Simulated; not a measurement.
End structure of F on the 1x1 (111) surface of ceria (cut with top plane O), one in a 2x2 cell, started at the site 'top Ce':

```yaml
crystal:
  lattice:
    - [7.72796, 0.00000, 0.00000]
    - [-3.86398, 6.69261, 0.00000]
    - [0.00000, 0.00000, 27.00000]
  atoms:
    - { symbol: O, position: [0.00000, 0.00000, 0.35567] }
    - { symbol: O, position: [0.00000, 0.50000, 0.35567] }
    - { symbol: O, position: [0.50000, 0.00000, 0.35567] }
    - { symbol: O, position: [0.50000, 0.50000, 0.35567] }
    - { symbol: Ce, position: [0.16667, 0.33333, 0.38406] }
    - { symbol: Ce, position: [0.16667, 0.83333, 0.38406] }
    - { symbol: Ce, position: [0.66667, 0.33333, 0.38406] }
    - { symbol: Ce, position: [0.66667, 0.83333, 0.38406] }
    - { symbol: O, position: [0.33333, 0.16667, 0.41342] }
    - { symbol: O, position: [0.33333, 0.66667, 0.41342] }
    - { symbol: O, position: [0.83333, 0.16667, 0.41342] }
    - { symbol: O, position: [0.83333, 0.66667, 0.41342] }
    - { symbol: O, position: [0.16667, 0.33333, 0.47031] }
    - { symbol: O, position: [0.16667, 0.83333, 0.47031] }
    - { symbol: O, position: [0.66667, 0.33333, 0.47031] }
    - { symbol: O, position: [0.66667, 0.83333, 0.47031] }
    - { symbol: Ce, position: [0.33143, 0.16572, 0.50063] }
    - { symbol: Ce, position: [0.33333, 0.66667, 0.49959] }
    - { symbol: Ce, position: [0.83429, 0.16572, 0.50063] }
    - { symbol: Ce, position: [0.83429, 0.66857, 0.50063] }
    - { symbol: O, position: [0.00000, 0.00000, 0.52827] }
    - { symbol: O, position: [0.99645, 0.49823, 0.52962] }
    - { symbol: O, position: [0.50177, 0.00355, 0.52962] }
    - { symbol: O, position: [0.50177, 0.49823, 0.52962] }
    - { symbol: O, position: [0.32932, 0.16466, 0.58804] }
    - { symbol: O, position: [0.33333, 0.66667, 0.58281] }
    - { symbol: O, position: [0.83534, 0.16466, 0.58804] }
    - { symbol: O, position: [0.83534, 0.67068, 0.58804] }
    - { symbol: Ce, position: [0.00000, 0.00000, 0.62365] }
    - { symbol: Ce, position: [0.99998, 0.49999, 0.61586] }
    - { symbol: Ce, position: [0.50001, 0.00002, 0.61586] }
    - { symbol: Ce, position: [0.50001, 0.49999, 0.61586] }
    - { symbol: O, position: [0.17765, 0.35529, 0.64254] }
    - { symbol: O, position: [0.17765, 0.82235, 0.64254] }
    - { symbol: O, position: [0.66667, 0.33333, 0.64337] }
    - { symbol: O, position: [0.64471, 0.82235, 0.64254] }
    - { symbol: F, position: [0.00000, 0.00000, 0.70019] }
```

Slab: 37 atoms, 7.8 Å thick at the start under the adsorbate (thin: gaps and levels are the slab's own); k 3x3x1, smearing 0.01 eV, dipole-corrected; single point; on the structure that PBE left under its start's symmetry; spin-polarised, ending with about 1.0 μB a cell, a value that depends on the mesh; orders that need a larger cell were not tried, no spin-orbit, no U, no dispersion correction. The slab shows no gap on its mesh. The program's check for a lower electronic state was not made.

A negative adsorption energy means that the adsorbate is more stable on the surface than in its reference.

Q: Estimate the change of the step from the bottom to the top vacuum level, against the clean slab that r2SCAN, at the PBE geometry and the start's symmetry run with an electronic-structure code returns for this input.

A: 1.26 eV

Q: Estimate the adsorption energy against ½ F2(g) at the same level that r2SCAN, at the PBE geometry and the start's symmetry returns for this input.

A: -0.88 eV
